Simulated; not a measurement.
# A computed series for AlN: response to strain

The parent structure is AlN in the zinc blende structure (space group F-43m, No. 216; a = 4.4032 Å). Axes: x, y, z lie along the cube axes.

Strains are applied to the cell and any free atomic positions relax; under biaxial strain the out-of-plane vector relaxes too.

All numbers come from plane-wave PAW DFT at the PBE level (unnamed code 420 eV), no spin-orbit coupling.

Candidates:
(a) biaxial strain +1.50 %, plane normal [001], relaxed out of plane
(b) biaxial strain +0.50 %, plane normal [001], relaxed out of plane
(c) biaxial strain −3.00 %, plane normal [001], relaxed out of plane

Notes on the quantities. in-plane stress: mean in-plane stress (compression positive).

Problem. Order them by in-plane stress, highest first.

Solution. (c) biaxial strain −3.00 %, plane normal [001], relaxed out of plane (+9.4 GPa), (b) biaxial strain +0.50 %, plane normal [001], relaxed out of plane (-1.3 GPa), (a) biaxial strain +1.50 %, plane normal [001], relaxed out of plane (-3.8 GPa)

No phonon test of stability was made. This is not the structure that AlN has at room temperature and ambient pressure.
